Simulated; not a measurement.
A structure of CaF2-ML on CaF2-ML on CaF2-ML on CaF2-ML (facing atoms over hollows or bridges; CaF2-ML a predicted or substrate-bound sheet, here free) off equilibrium:

```yaml
crystal:
  lattice:
    - [3.59184, 0.00000, 0.00000]
    - [-1.79592, 3.11062, 0.00000]
    - [0.00000, 0.00000, 34.90000]
  atoms:
    - { symbol: F, position: [0.66667, 0.33333, 0.25788] }
    - { symbol: Ca, position: [0.00000, 0.00000, 0.28510] }
    - { symbol: F, position: [0.33333, 0.66667, 0.31232] }
    - { symbol: F, position: [0.00000, 0.00000, 0.40115] }
    - { symbol: Ca, position: [0.66667, 0.33333, 0.42837] }
    - { symbol: F, position: [0.33333, 0.66667, 0.45559] }
    - { symbol: F, position: [0.66667, 0.33333, 0.54441] }
    - { symbol: Ca, position: [0.00000, 0.00000, 0.57163] }
    - { symbol: F, position: [0.33333, 0.66667, 0.59885] }
    - { symbol: F, position: [0.00000, 0.00000, 0.68768] }
    - { symbol: Ca, position: [0.66667, 0.33333, 0.71490] }
    - { symbol: F, position: [0.33333, 0.66667, 0.74212] }
```

All values below come from PBE+D3(BJ) (plane waves to 420 eV, PAW). No spin–orbit coupling. Its k-point mesh 9×9×1, Fermi–Dirac width 0.01 eV. A dipole correction is on.

### Question
What forces act on the atoms (eV/Å, in the order given)?

### Answer
```csv
atom,Fx,Fy,Fz
F1,0.000,0.000,-0.074
Ca2,0.000,0.000,0.077
F3,0.000,0.000,0.101
F4,0.000,0.000,-0.113
Ca5,0.000,0.000,0.016
F6,0.000,0.000,0.099
F7,0.000,0.000,-0.113
Ca8,0.000,0.000,0.012
F9,0.000,0.000,0.099
F10,0.000,0.000,-0.117
Ca11,0.000,0.000,-0.063
F12,0.000,0.000,0.076
```
